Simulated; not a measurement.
Band structure of Cl (P1, 4 atoms in the cell).

```yaml
crystal:
  lattice:
    - [2.24000, -3.12000, 0.00000]
    - [2.24000, 3.12000, 0.00000]
    - [0.00000, 0.00000, 8.26000]
  atoms:
    - { symbol: Cl, position: [0.87731, 0.88016, 0.89943] }
    - { symbol: Cl, position: [0.62048, 0.61789, 0.39772] }
    - { symbol: Cl, position: [0.38146, 0.37820, 0.60284] }
    - { symbol: Cl, position: [0.12075, 0.12376, 0.10000] }
```

Method of the run: PBE (plane waves, PAW).

Settings: kpoints.mp_grid.grid = 7 7 3; hamiltonian.xc = pbe; hamiltonian.pseudopotentials = {kind: paw} (the program's default PAW files); scf.occupations.method = fermi_dirac; scf.occupations.width = 0.02 eV; kpoints.band_path.npoints = 8.

The starting cell has typed, rounded lattice constants, without a prior relaxation at this level. Its atoms were displaced at random from the sites of space group no. 64.

### Question
Predict the gap along the standard path and the places of the band edges.

### Answer
The gap along the path is 2.54 eV, from R to a point between Γ and X; the smallest direct gap on it is 2.56 eV.

Levels in eV from the top of the valence band on the path, bands 11 to 17:
```json
[
 {"point": "Γ", "11": "-0.68", "12": "-0.31", "13": "-0.11", "14": "-0.01", "15": "2.55", "16": "3.25", "17": "6.87"},
 {"point": "X", "11": "-0.90", "12": "-0.70", "13": "-0.21", "14": "-0.03", "15": "2.72", "16": "2.98", "17": "8.51"},
 {"point": "S", "11": "-0.58", "12": "-0.55", "13": "-0.14", "14": "-0.13", "15": "2.93", "16": "3.09", "17": "8.22"},
 {"point": "R", "11": "-0.47", "12": "-0.44", "13": "-0.02", "14": "0.00", "15": "2.80", "16": "2.97", "17": "8.44"},
 {"point": "A", "11": "-0.47", "12": "-0.44", "13": "-0.43", "14": "-0.40", "15": "2.74", "16": "2.90", "17": "9.09"},
 {"point": "Z", "11": "-0.59", "12": "-0.58", "13": "-0.06", "14": "-0.06", "15": "2.74", "16": "2.90", "17": "7.36"},
 {"point": "Y", "11": "-1.04", "12": "-0.90", "13": "-0.30", "14": "-0.04", "15": "2.65", "16": "2.95", "17": "8.34"},
 {"point": "X1", "11": "-0.90", "12": "-0.70", "13": "-0.21", "14": "-0.03", "15": "2.72", "16": "2.98", "17": "8.51"},
 {"point": "A1", "11": "-0.47", "12": "-0.44", "13": "-0.43", "14": "-0.40", "15": "2.74", "16": "2.90", "17": "9.09"},
 {"point": "T", "11": "-0.67", "12": "-0.66", "13": "-0.54", "14": "-0.50", "15": "2.66", "16": "2.81", "17": "8.77"}
]
```

Keys are those of the program.
